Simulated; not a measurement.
Take SiC (space group P6_3mc, No. 186; a = 3.078 Å, c = 10.076 Å) as the base. Axes: x lies along a and z along c of the hexagonal cell.

The values are results of an electronic-structure code, PBEsol, PAW, cutoff 420 eV, scalar-relativistic without spin-orbit coupling, not measurements.

Modification: an isotropic linear strain of −1.50 %; the atoms relax in the strained cell.

Predict the stress tensor and what it implies for the stiffness.

Stress of the strained cell less that of the base (GPa, compression positive):
```
  11.04    0.00    0.00
   0.00   11.04    0.00
   0.00    0.00   10.91
```

Then B = −ΔP/(ΔV/V₀) with ΔV/V₀ = -0.0443 gives secant stiffness values (nonlinear terms included at this strain): B (at held cell shape, above the free-shape value) ≈ 248 GPa.

As a check, the harmonic strain energy −½ V₀ Δσ:ε is 16 meV/atom; the computed energy rise is 15 meV/atom.

No phonon test of stability was made.
